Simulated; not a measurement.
Start from MgO in the rock salt structure (space group Fm-3m, No. 225; a = 4.254 Å).

(Cell as relaxed with PBE.)

Levels (PAW): PBE (420 eV, no spin-orbit coupling); PBEsol (420 eV, no spin-orbit coupling).

Each level relaxes its own structure.

```tsv
base	PBE	PBEsol
volume per atom	9.62 Å³	9.35 Å³
lattice parameter a	4.254 Å	4.214 Å
band gap	4.46 eV	4.62 eV
```

The change: every Mg is replaced by Ca; the structure is relaxed again.

```json
[
 {"quantity": "smallest direct gap", "PBE": "4.03 eV", "PBEsol": "(withheld)"},
 {"quantity": "band gap", "PBE": "3.66 eV", "PBEsol": "(withheld)"},
 {"quantity": "hole mass (degenerate bands, along [100])", "PBE": "0.35, 2.9, 2.9 mₑ (at Γ)", "PBEsol": "(withheld)"}
]
```

Question: Given the PBE results, estimate those of PBEsol.

Answer: 
- smallest direct gap, PBEsol: 3.92 eV
- band gap, PBEsol: 3.54 eV
- hole mass (degenerate bands, along [100]), PBEsol: 0.34, 2.8, 2.8 mₑ (at Γ)

PBE's smallest direct gap lies 0.119 eV above PBEsol's; PBE's band gap lies 0.113 eV above PBEsol's. Neither level is exact; PBEsol is the comparison here, not a measurement.

Effective masses come from finite differences of ±0.01 Å⁻¹. No phonon test of stability was made.
